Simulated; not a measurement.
(MgO)6/(ZnO)6 rock salt (001) superlattice on ZnO (ZnO held in this type, which need not be the stable form)

A (001) superlattice of 6 layers of MgO and 6 of ZnO (both in the rock salt type), in-plane lattice that of ZnO; the cell holds Mg6O12Zn6 (ZnO held in this type, which need not be the stable form). Offsets are the edge of ZnO less that of MgO.

Levels used, each named beside its values: PBE (plane waves to 420 eV, PAW); HSE06 (plane waves to 420 eV, PAW); HSE06 with spin-orbit coupling (plane waves to 420 eV, PAW). Geometries and values that name no level are of the first. Values not marked SOC have no spin–orbit coupling; PBE gaps are too small against experiment. Its k-point mesh 8×8×1, Fermi–Dirac width 0.01 eV. HSE06 ran on meshes of its own (6×6×1, 7×7×5); its edges and gaps are taken over the mesh and over extra points off it, mostly where PBE has its edges.

| Quantity | Value |
|---|---|
| period | 25.59 Å |
| in-plane lattice vector | 3.062 Å |
| strain of bulk MgO held on this lattice, in plane and along the normal | +1.80 %, then -1.14 % |
| PBE gap of the superlattice over the mesh and listed points off it | 1.32 eV |
| HSE06 gap of the superlattice over the mesh and listed points off it | 3.00 eV |
| HSE06+SOC gap of the superlattice over the mesh and listed points off it | 3.00 eV |
| valence offset, ZnO less MgO (PBE) | +0.75 eV |
| valence offset, ZnO less MgO (HSE06 edges on the PBE line-up) | +0.68 eV |

```xyz
24
Lattice="3.0618 0.0000 0.0000 0.0000 3.0618 0.0000 0.0000 0.0000 25.5884" Properties=species:S:1:pos:R:3 pbc="T T T"
Mg     0.0000     0.0000    -0.0293
O      1.5309     1.5309    -0.0033
Mg     1.5309     1.5309     2.0948
O      0.0000     0.0000     2.0897
Mg     0.0000     0.0000     4.1940
O      1.5309     1.5309     4.1952
Mg     1.5309     1.5309     6.2977
O      0.0000     0.0000     6.2965
Mg     0.0000     0.0000     8.3970
O      1.5309     1.5309     8.4020
Mg     1.5309     1.5309    10.5211
O      0.0000     0.0000    10.4951
Zn     0.0000     0.0000    12.6444
O      1.5309     1.5309    12.6299
Zn     1.5309     1.5309    14.7903
O      0.0000     0.0000    14.7937
Zn     0.0000     0.0000    16.9584
O      1.5309     1.5309    16.9569
Zn     1.5309     1.5309    19.1217
O      0.0000     0.0000    19.1233
Zn     0.0000     0.0000    21.2898
O      1.5309     1.5309    21.2864
Zn     1.5309     1.5309    23.4358
O      0.0000     0.0000    23.4502
```
